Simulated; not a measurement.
Given:

```yaml
crystal:
  lattice:
    - [4.56033, 0.00000, -0.05427]
    - [-2.28016, 3.94936, 0.02713]
    - [-0.08396, 0.00000, 7.05571]
  atoms:
    - { symbol: Pb, position: [0.00000, 0.00000, 0.00000] }
    - { symbol: I, position: [0.34190, 0.66687, 0.26645] }
    - { symbol: I, position: [0.65810, 0.33313, 0.73355] }
```

No spin polarisation.

Level of theory: Kohn–Sham DFT with the r2SCAN+rVV10 functional, run with PAW and 500 eV plane waves, spin-orbit coupling left out, earlier PAW set. k-mesh 8×8×5 (Γ-centred); smearing 0.05 eV (Fermi–Dirac).

Question: Predict the gap character.

Answer: Direct at X.

Question: What is the computed pressure (mean of the normal stresses, compression positive)?

Answer: 0.03 GPa.

Question: Predict the band gap.

Answer: 2.58 eV.

With I and Pb present, leaving out spin-orbit coupling can change the band edges. The cells carry an imposed strain or load. Stability against distortions was not tested. The cell was made from PbI2 in the CdI2 type structure (space group P-3m1, No. 164) by this change: tensor shear ε_xz = −1.19 %.
